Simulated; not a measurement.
# Hypothetical CdI2 type PbO2: element substitutions

Start from PbO2 in the CdI2 type structure (space group P-3m1, No. 164; a = 3.4047 Å, c = 4.4885 Å; a hypothetical phase, not in the database extracts checked; layered, stacked along the Cartesian z axis).

Each row replaces one element on all its sites; cell and atoms are relaxed.

Levels (PAW): PBE-D3(BJ) (420 eV, spin-orbit coupling left out); r2SCAN+rVV10 (500 eV, no spin-orbit coupling).

The base cell above is that of PBE-D3(BJ); each level relaxes its own structures.

| case | lattice parameter a, PBE-D3(BJ) | lattice parameter a, r2SCAN+rVV10 |
|---|---|---|
| Pb → Si | 268.7 pm | 267.0 pm |
| Pb → Sn | 321.7 pm | 318.8 pm |
| Pb → Bi | 355.9 pm | 353.9 pm |

PBE-D3(BJ) lies above r2SCAN+rVV10 in every row, by 1.6 pm to 2.9 pm. They put the cases in the same order.

Stability against distortions was not tested. As relaxed here, SiO2, SnO2 and BiO2 are hypothetical phases, not in the database extracts checked. The final runs are not spin-polarised. An odd electron count without spin: BiO2. SiO2's cell stretched markedly along c on relaxing, but it kept the space group P-3m1 and six O neighbours around each Si.
